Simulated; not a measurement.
# Pressure series in KNbO3

Base system: KNbO3 in the cubic perovskite structure (space group Pm-3m, No. 221; a = 4.026 Å).

Cell and atoms are relaxed at each pressure.

Level of theory: PBE (plane waves to 420 eV, PAW, spin-orbit coupling left out).

```csv
P (GPa),V (Å³/atom)
-2.00,13.209
-1.00,13.131
0.90,12.989
2.10,12.904
4.50,12.743
9.00,12.466
15.00,12.142
22.50,11.790
30.00,11.484
```

### Question
Fit a third-order Birch–Murnaghan equation of state.

### Answer
Least squares on P(V) = (3B₀/2)[(V₀/V)^(7/3) − (V₀/V)^(5/3)]·[1 + (3/4)(B₀′ − 4)((V₀/V)^(2/3) − 1)] gives V₀ = 13.06 Å³/atom, B₀ = 176 GPa and B₀′ = 4.4.

Between the base and pressure 15 GPa the gap moves from 1.53 eV to 1.68 eV, a mean slope of 9.7 meV/GPa.

Load acts through the strain it causes; cell and atoms are relaxed under it. Whether these cells are dynamically stable was not tested. Competing high-pressure phases were not computed. Many cubic perovskites are stable only at high temperature; tilts and polar distortions were not tested. This is not the structure that KNbO3 has at room temperature and ambient pressure.

The program is a quantum-chemistry and plane-wave code.
